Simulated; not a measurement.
rocksalt LiF (Fm-3m), biaxial stress in the (111) plane: does the functional matter?

```yaml
crystal:
  lattice:
    - [0.00000, 2.00394, 2.00394]
    - [2.00394, 0.00000, 2.00394]
    - [2.00394, 2.00394, 0.00000]
  atoms:
    - { symbol: Li, position: [0.00000, 0.00000, 0.00000] }
    - { symbol: F, position: [0.50000, 0.50000, 0.50000] }
```

One set of cells (cell and atoms relaxed with PBEsol, then loaded; compression positive), bands by the program at 2 levels.

| Level | gap at -4.80 GPa (eV) | gap unloaded (eV) | gap at 3.60 GPa (eV) |
|---|---|---|---|
| PBE | 8.637 | 9.223 | 9.455 |
| r2SCAN | 9.594 | 10.202 | 10.444 |

Question: Which carries over between levels, the gap or its change?

Answer: Loaded minus unloaded: PBE -0.586 and 0.232 eV; r2SCAN -0.608 and 0.242 eV. The unloaded gaps spread over 0.979 eV and the shifts over 0.022 eV, so the levels agree better on the shift. Adding the shifts of PBE to the unloaded gap of r2SCAN gives 9.616 and 10.434 eV, against 9.594 and 10.444 eV computed.

 Gaps are resolved to about 0.01 eV; the mean electron masses of the levels agree within half at each load. Every relaxation keeps the rocksalt phase, so a transition, a distortion that breaks the symmetry or fracture can't show.
